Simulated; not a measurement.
# VO2: pressure series

The reference is VO2 in the rutile structure (space group P4_2/mnm, No. 136; a = 4.536 Å, c = 2.802 Å; ferromagnetic).

Cell and atoms are relaxed at each pressure.

Level of theory: PBEsol (PAW; 420 eV plane waves; without spin-orbit coupling).

Notes on the quantities. enthalpy: H = E + PV relative to the base's energy.

```json
[
 {"variant": "base", "lattice parameter a": "4.536 Å", "enthalpy": "–", "largest site moment": "0.79 μB"},
 {"variant": "pressure −2 GPa", "lattice parameter a": "?", "enthalpy": "-0.12 eV/atom", "largest site moment": "0.80 μB"},
 {"variant": "pressure −1 GPa", "lattice parameter a": "4.543 Å", "enthalpy": "-0.06 eV/atom", "largest site moment": "0.79 μB"},
 {"variant": "pressure 0.3 GPa", "lattice parameter a": "4.535 Å", "enthalpy": "+0.02 eV/atom", "largest site moment": "0.79 μB"},
 {"variant": "pressure 0.7 GPa", "lattice parameter a": "4.532 Å", "enthalpy": "+0.04 eV/atom", "largest site moment": "0.79 μB"},
 {"variant": "pressure 1.5 GPa", "lattice parameter a": "4.527 Å", "enthalpy": "+0.09 eV/atom", "largest site moment": "0.79 μB"},
 {"variant": "pressure 3 GPa", "lattice parameter a": "?", "enthalpy": "+0.18 eV/atom", "largest site moment": "0.78 μB"},
 {"variant": "pressure 5 GPa", "lattice parameter a": "4.507 Å", "enthalpy": "+0.30 eV/atom", "largest site moment": "0.77 μB"},
 {"variant": "pressure 7.5 GPa", "lattice parameter a": "?", "enthalpy": "+0.44 eV/atom", "largest site moment": "0.76 μB"},
 {"variant": "pressure 10 GPa", "lattice parameter a": "?", "enthalpy": "+0.59 eV/atom", "largest site moment": "0.75 μB"}
]
```

**Question.** Complete the table.

**Answer.** 
- pressure −2 GPa, lattice parameter a: 4.550 Å
- pressure 3 GPa, lattice parameter a: 4.518 Å
- pressure 7.5 GPa, lattice parameter a: 4.493 Å
- pressure 10 GPa, lattice parameter a: 4.481 Å

The magnetic state is the one reached from the starting moments; the real material's order can differ, and small cells can't hold many antiferromagnetic ones. Load acts through the strain it causes; cell and atoms are relaxed under it. No phonon test of stability was made. No other phases were tried under pressure. No Hubbard U is applied, and correlation can decide whether such a compound is a metal. The base started in P2_1/c and relaxed to P4_2/mnm at this level.
